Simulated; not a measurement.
Unnamed-code run on SiO₂ (P4_2/mnm, 6 atoms in the cell): self-consistent single point.

Level of theory: HSE06, default PAW files made with PBE (plane waves; the unnamed code).

```xyz
6
Lattice="4.2700 0.0000 0.0000 0.0000 4.2700 0.0000 0.0000 0.0000 2.7169" Properties=species:S:1:pos:R:3 pbc="T T T"
Si     2.1350     2.1350     1.3585
Si     0.0000     0.0000     0.0000
O      2.9598     2.9598     0.0000
O      1.3102     1.3102     0.0000
O      3.4452     0.8248     1.3585
O      0.8248     3.4452     1.3585
```

Reference input (self-consistent single point, DFT, PBE0, plane waves, default PAW files made with PBE): basis.ecutwfc = 30.9 Ry; kpoints.mp_grid.grid = 5 5 8; hamiltonian.xc = pbe0; hamiltonian.pseudopotentials = {kind: paw} (the program's default PAW files); scf.occupations.method = fixed. This run's input differs from it in these lines:

Unnamed-code input:
```diff
@@ -18,3 +18,3 @@
 hamiltonian:
-  xc: pbe0
+  xc: hse06
   pseudopotentials: { kind: paw }
```

Log, with long lists cut:

```
   [... inner SCF lines left out ...]
SCF 1 stopped early in 2 iterations: F = -3547.002179 eV  dr2 = 2.03e-4
Functional: x = pbe(κ = 0.804, μ = 0.2195149727645171) + 0.25 (exact − pbe) at short range (hse, ω = 0.20786987370883472 Å⁻¹), c = pbe(β = 0.06672455060314922); HSE06 as pw.x's `hse` composes it (authors' and Libxc's form: `xc: wpbeh`)
Exchange kernel: α = 0.2500, screened, ω = 0.2079 Å⁻¹, Wigner–Seitz truncation, v(0) = 1046.2283 eV·Å³, q-mesh 5×5×8, nearest image of the exchange supercell L = 21.35 Å, pair-density grid 24×24×18, without the augmentation charges, whose exchange [...]
SCF 2 stopped early in 6 iterations: F = -3547.653442 eV  dr2 = 1.41e-6
hybrid outer 1: dexx = +1.179e-2 eV, tail = 1.72e-5 eV
Exchange kernel: α = 0.2500, screened, ω = 0.2079 Å⁻¹, Wigner–Seitz truncation, v(0) = 1046.2283 eV·Å³, q-mesh 5×5×8, nearest image of the exchange supercell L = 21.35 Å, pair-density grid 24×24×18, without the augmentation charges, whose exchange [...]
SCF 3 converged in 3 iterations: F = -3547.653455 eV  dr2 = 3.73e-9
hybrid outer 2: dexx = +1.838e-7 eV, tail = 1.36e-8 eV, Δε = 2.17e-3 eV (about 7.20e-5 eV left of the loop's levels), ΔF = 1.31e-3 eV/Å (tail 2.14e-4)
the search or the solves at the SCF's close seem to have found levels that the self-consistency loop had missed (the run counts 2) …
hybrid SCF converged: 2 outer / 9 inner (+2 warm-up), last move |dexx| = 1.84e-7 eV, tail = 1.36e-8 eV
Stability not checked (fock_operator)
Free energy (F): -3547.653456 eV
Frozen-core exchange: fock
Internal energy: -3547.653456 eV  (E = F + TS)
E sigma→0 (E₀):  -3547.653456 eV
Fermi energy:    8.226697 eV
--- Forces (eV/Å), atoms counted from 1 ---
   [... lines left out ...]
  atom   6  O     -0.24044584     0.24044584     0.00000000
--- Stress (GPa, compression-positive) ---
      -17.066215       0.000000       0.000000
        0.000000     -17.066215       0.000000
        0.000000       0.000000     -21.830091
  P = ⅓ Tr σ = -18.6542 GPa (-186.542 kbar)
  The stress holds the Pulay correction. Without it, at fixed plane waves, as pw.x and ABINIT print it: P = -19.3685 GPa
```

The run converged, with 11 iterations in all over 3 SCF loops. Against the reference run the pressure hardly changes (-18.71 to -18.65 GPa), the largest force moves little (0.341 to 0.340 eV/Å) and the gap on the mesh goes from 7.392 to 6.629 eV.

The starting cell comes from a database of computed structures (which also holds hypothetical and non-ambient phases and stackings), without a prior relaxation at this level. Its lattice was rescaled by a random factor within 2.5 % of one. With a pressure of about -19 GPa the cell is away from its equilibrium volume at this level. The unnamed code's pressure includes its estimate of the finite-basis (Pulay) stress. Without the estimate this run gives -19.37 GPa.

Cost on one core of a shared machine: roughly 90 s.
